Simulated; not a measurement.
Abridged output:

```
Relaxation: its limit of steps is 60 (relax.max_steps)
Pseudopotential: Hf, paw, valence charge 26
Pseudopotential: O, paw, valence charge 6
Crystal: 12 atoms, lattice volume = 117.344 Å³
Basis set: ecut = 420 eV, 2293 PW (Γ), exchange–correlation on 80×48×90 points (8 copies of the dense FFT grid, shifted against one another)
Bands: 92, of which v1, the nominal top of the filled ones, is band 76 counted from 1 (75 counted from 0)
Symmetry: 8 space group operations
k-points: 45 of 160
Functional: x = pbesol(κ = 0.804, μ = 0.12345679012345678), c = pbesol(β = 0.046)
SCF iter   1: F=—  HF=-66900.167448 eV  |F-HF|=—  |Δ(HF+E_count)|=         —  Δρ=2.08e-2  dr2=4.22e-1  ethr=1.77e-3  ⟨swp⟩=5.1  Hψ=12792  notcnv=0  defer=142
SCF iter   2: F=—  HF=-66900.063525 eV  |F-HF|=—  |Δ(HF+E_count)|=   1.04e-1  Δρ=3.54e-3  dr2=7.04e-3  ethr=2.78e-4  ⟨swp⟩=2.0  Hψ=7571  notcnv=0  defer=416
SCF 1 converged in 8 iterations: F = -66900.063587 eV  dr2 = 2.10e-8
relax step   1: F+E_penalty+E_count = -66900.06358713 eV  Δ(F+E_penalty+E_count) = +0.000e0 eV  max|allowed force component| = 4.188e-3 eV/Å  Δτ_max = 0.0000 Å  P = +0.301 GPa  Ω = 117.344 Å³  (8 SCF iters, dr2 threshold 1.00e-7 eV, accepted)
[... steps on the carried basis left out ...]
relax step   7: F+E_penalty+E_count = -66900.06331460 eV  Δ(F+E_penalty+E_count) = +4.744e-5 eV  max|allowed force component| = 2.192e-3 eV/Å  Δτ_max = 0.0000 Å  P = +0.698 GPa  Ω = 117.154 Å³  stress off target by 1.04e-2 GPa  SCF on the basis re-selected at this cell (its energy is not comparable with the rows above)  (4 SCF iters)
SCF converged after 4 iterations
Free energy (F): -66900.063315 eV
Internal energy: -66900.063315 eV  (E = F + TS)
E sigma→0 (E₀):  -66900.063315 eV
Fermi energy:    19.591490 eV
--- Forces (eV/Å), atoms counted from 1 ---
  atom   1  Hf     0.00151027    -0.00000000     0.00182370
  atom   2  Hf    -0.00151027     0.00000000    -0.00182370
  atom   3  Hf    -0.00151027     0.00000000     0.00182370
[...]
  atom  11  O     -0.00096976     0.00000000    -0.00165026
  atom  12  O      0.00096976     0.00000000     0.00165026
--- Stress (GPa, compression-positive) ---
        0.694421       0.000000      -0.000000
        0.000000       0.709855      -0.000000
       -0.000000      -0.000000       0.689641
  P = ⅓ Tr σ = 0.6980 GPa (6.980 kbar)
--- Relaxed structure (5 steps of the walk, 5 accepted, 2 SCFs on fresh bases) ---
  cell:  # Å, volume = 117.1541 Å³
    - [5.523038101326935, 2.309298979918691e-34, -5.433645317396483e-35]
    - [7.28542309697264e-35, 3.2897420767538406, -1.1332885446982965e-34]
    - [-6.34421280275398e-35, -2.2204744809638933e-34, 6.447892133133263]
  atoms:
    - { symbol: Hf, position: [0.7533031289708783, 0.25, 0.11157088601426084] }
    - { symbol: Hf, position: [0.24669687102912188, 0.7500000000000001, 0.8884291139857392] }
    - { symbol: Hf, position: [0.7466968710291219, 0.7500000000000001, 0.6115708860142608] }
    - { symbol: Hf, position: [0.2533031289708781, 0.25, 0.3884291139857392] }
    - { symbol: O, position: [0.9762296561569973, 0.7500000000000001, 0.33923997757776075] }
    - { symbol: O, position: [0.023770343843003076, 0.25, 0.6607600224222394] }
    - { symbol: O, position: [0.5237703438430031, 0.25, 0.8392399775777606] }
    - { symbol: O, position: [0.4762296561569969, 0.7500000000000001, 0.16076002242223922] }
    - { symbol: O, position: [0.8595539995463601, 0.7500000000000001, 0.9256065936691832] }
    - { symbol: O, position: [0.14044600045363972, 0.25, 0.07439340633081684] }
    - { symbol: O, position: [0.6404460004536396, 0.25, 0.42560659366918324] }
    - { symbol: O, position: [0.35955399954636025, 0.7500000000000001, 0.5743934063308167] }
```

### Question
What was computed, and what are the main results?

### Answer
HfO2, 12 atoms in the cell, with PBEsol, without spin-orbit coupling, from a series relaxed to a target (pressure 0.7 GPa). The last SCF converged to F = -66900.063315 eV, or -5575.0053 eV per atom, at a pressure of 0.70 GPa. The total energy compares only with runs of the same code, potentials and settings.

With Hf present, leaving out spin-orbit coupling can change the band edges. Load acts through the strain it causes; cell and atoms are relaxed under it. No phonon test of stability was made. The cell was made from HfO₂ (space group Pnma, No. 62; a cell from a computed database, its experimental status unchecked) by this change: pressure 0.7 GPa. This is not the structure that HfO2 has at room temperature and ambient pressure.

Keys are those of the program.
